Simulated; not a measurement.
Start of a relaxation of (Al,Ge)(As,Ge) alloy cell AlAsGe6 (zinc blende start), prepared with a machine-learned potential:

```yaml
crystal:
  lattice:
    - [0.00000, 5.76430, 5.76430]
    - [5.76506, -0.00010, 5.76440]
    - [5.76506, 5.76440, -0.00010]
  atoms:
    - { symbol: Ge, position: [0.00947, 0.99707, 0.99707] }
    - { symbol: Ge, position: [0.00068, 0.99854, 0.50009] }
    - { symbol: Ge, position: [0.00068, 0.50009, 0.99854] }
    - { symbol: Al, position: [0.00198, 0.50050, 0.50050] }
    - { symbol: Ge, position: [0.49639, 0.99707, 0.99707] }
    - { symbol: Ge, position: [0.49456, 0.00499, 0.50589] }
    - { symbol: Ge, position: [0.49456, 0.50589, 0.00499] }
    - { symbol: Al, position: [0.49703, 0.50050, 0.50050] }
    - { symbol: Ge, position: [0.12402, 0.12598, 0.12598] }
    - { symbol: Ge, position: [0.12548, 0.12154, 0.62546] }
    - { symbol: Ge, position: [0.12548, 0.62546, 0.12154] }
    - { symbol: Ge, position: [0.12236, 0.62764, 0.62764] }
    - { symbol: As, position: [0.62496, 0.12504, 0.12504] }
    - { symbol: Ge, position: [0.62752, 0.12154, 0.62546] }
    - { symbol: Ge, position: [0.62752, 0.62546, 0.12154] }
    - { symbol: As, position: [0.62732, 0.62268, 0.62268] }
```

These are PBE (plane waves to 420 eV, PAW) values and carry that method's errors. No spin–orbit coupling. Its k-point mesh 4×4×4, Fermi–Dirac width 0.01 eV.

Held fixed: nothing of the cell; free forces relaxed under 0.03 eV/Å.

Question: What does it relax into, and how much energy is released?

Answer: The energy falls by 0.241 eV, and the end has space group Imm2, which the start had and the run cannot lower.

```yaml
crystal:
  lattice:
    - [0.00000, 5.77599, 5.77599]
    - [5.76289, -0.02008, 5.79607]
    - [5.76289, 5.79607, -0.02008]
  atoms:
    - { symbol: Ge, position: [0.01396, 0.99253, 0.99253] }
    - { symbol: Ge, position: [0.00386, 0.98864, 0.50364] }
    - { symbol: Ge, position: [0.00386, 0.50364, 0.98864] }
    - { symbol: Al, position: [0.99889, 0.50349, 0.50349] }
    - { symbol: Ge, position: [0.50099, 0.99253, 0.99253] }
    - { symbol: Ge, position: [0.49305, 0.00210, 0.51179] }
    - { symbol: Ge, position: [0.49305, 0.51179, 0.00210] }
    - { symbol: Al, position: [0.49414, 0.50349, 0.50349] }
    - { symbol: Ge, position: [0.12177, 0.12823, 0.12823] }
    - { symbol: Ge, position: [0.11584, 0.13223, 0.61986] }
    - { symbol: Ge, position: [0.11584, 0.61986, 0.13223] }
    - { symbol: Ge, position: [0.12793, 0.62207, 0.62207] }
    - { symbol: As, position: [0.62717, 0.12283, 0.12283] }
    - { symbol: Ge, position: [0.63206, 0.13223, 0.61986] }
    - { symbol: Ge, position: [0.63206, 0.61986, 0.13223] }
    - { symbol: As, position: [0.62552, 0.62448, 0.62448] }
```
